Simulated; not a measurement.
Input and output of a self-consistent single point for the (001) slab of CdO (cut from a parent of space group no. 225; 12 atoms in the cell) (unnamed code).

Method: PBE (plane waves, PAW; the unnamed code).

```xyz
12
Lattice="3.3390 0.0000 0.0000 -3.3390 3.3390 0.0000 0.0000 0.0000 21.8050" Properties=species:S:1:pos:R:3 pbc="T T T"
Cd     0.0000     0.0000     7.3610
Cd    -1.6695     1.6695     5.0000
Cd     0.0000     0.0000    12.0830
Cd    -1.6695     1.6695     9.7220
Cd     0.0000     0.0000    16.8050
Cd    -1.6695     1.6695    14.4440
O     -1.6695     1.6695     7.3610
O      0.0000     0.0000     5.0000
O     -1.6695     1.6695    12.0830
O      0.0000     0.0000     9.7220
O     -1.6695     1.6695    16.8050
O      0.0000     0.0000    14.4440
```

Reference input (self-consistent single point, DFT, PBE, plane waves, default PAW files): kpoints.mp_grid.grid = 11 11 1; hamiltonian.xc = pbe; hamiltonian.pseudopotentials = {kind: paw} (the program's default PAW files); scf.occupations.method = methfessel_paxton; scf.occupations.width = 0.1 eV. This run's input differs from it in these lines:

Unnamed-code input:
```diff
@@ -18,2 +18,4 @@
     - { symbol: O, position: [0.000000, 0.000000, 0.662417] }
+basis:
+  ecutwfc: 735.0 eV
 kpoints:
```

Output, abridged:

```
SCF iter   1: F=—  HF=-52927.958439 eV  |F-HF|=—  |Δ(HF+E_count)|=         —  Δρ=1.80e-3  dr2=1.63e-2  ethr=1.77e-3  ⟨swp⟩=6.3  Hψ=7086  notcnv=0  defer=27
all-band conjugate gradients solve this SCF's bands
preconditioner: auto → LDOS
SCF iter   2: F=—  HF=-52927.962602 eV  |F-HF|=—  |Δ(HF+E_count)|=   4.16e-3  S|Δr|=    0.00e0  Δρ=3.27e-3  dr2=6.35e-2  ethr=1.05e-5  ⟨swp⟩=3.4  Hψ=4503  notcnv=0  defer=142
   [... lines left out ...]
SCF iter   7: F=—  HF=-52927.950497 eV  |F-HF|=—  |Δ(HF+E_count)|=   2.12e-4  S|Δr|=    0.00e0  Δρ=1.78e-5  dr2=3.75e-6  ethr=1.18e-8  ⟨swp⟩=2.0  Hψ=2640  notcnv=0  defer=115
SCF iter   8: F=—  HF=-52927.950496 eV  |F-HF|=—  |Δ(HF+E_count)|=   2.60e-7  S|Δr|=    0.00e0  Δρ=1.03e-5  dr2=2.83e-7  ethr=2.40e-9  ⟨swp⟩=2.0  Hψ=2304  notcnv=0  defer=115
SCF iter   9: F=-52927.950497 eV  HF=-52927.950497 eV  |F-HF|=8.98e-9  |Δ(HF+E_count)|=   8.43e-8  S|Δr|=    0.00e0  Δρ=2.30e-6  dr2=1.42e-8  ethr=6.41e-11  ⟨swp⟩=12.4  Hψ=9299  notcnv=0
SCF 1 converged in 9 iterations: F = -52927.950497 eV  dr2 = 1.42e-8
Stability not checked (fill_not_monotonic)
Free energy (F): -52927.950497 eV
Internal energy: -52927.951785 eV  (E = F + TS)
E sigma→0 (E₀):  -52927.950819 eV
Entropy (-TS):   0.001288 eV (0.107 meV/atom)
Fermi energy:    6.399055 eV
--- Forces (eV/Å), atoms counted from 1 ---
  atom   1  Cd     0.00000000     0.00000000    -0.05404966
  atom   2  Cd     0.00000000     0.00000000    -0.05555329
  atom   3  Cd     0.00000000    -0.00000000     0.00452236
  atom   4  Cd     0.00000000     0.00000000    -0.00452236
   [... lines left out ...]
  atom  12  O      0.00000000     0.00000000     0.02172501
--- Stress (GPa, compression-positive) ---
       -0.287544       0.000000       0.000000
        0.000000      -0.287544       0.000000
        0.000000       0.000000       1.894371
  P = ⅓ Tr σ = 0.4398 GPa (4.398 kbar)
  The stress holds the Pulay correction. Without it, at fixed plane waves, as pw.x and ABINIT print it: P = 0.4377 GPa
```

The run converged in 9 iterations. Against the reference run, which uses the default cutoff of 420 eV, the free energy goes down by 4.6 meV/atom and the largest force moves little (0.143 to 0.142 eV/Å).

The starting cell comes from a database of computed structures (which also holds hypothetical and non-ambient phases and stackings), without a prior relaxation at this level. The slab is cut from that crystal, and its faces are unrelaxed. Spin polarisation is off. The slab shows no gap at PBE, which underestimates gaps; CdO itself is a semiconductor.

Cost on one core of a shared machine: roughly 70 s.
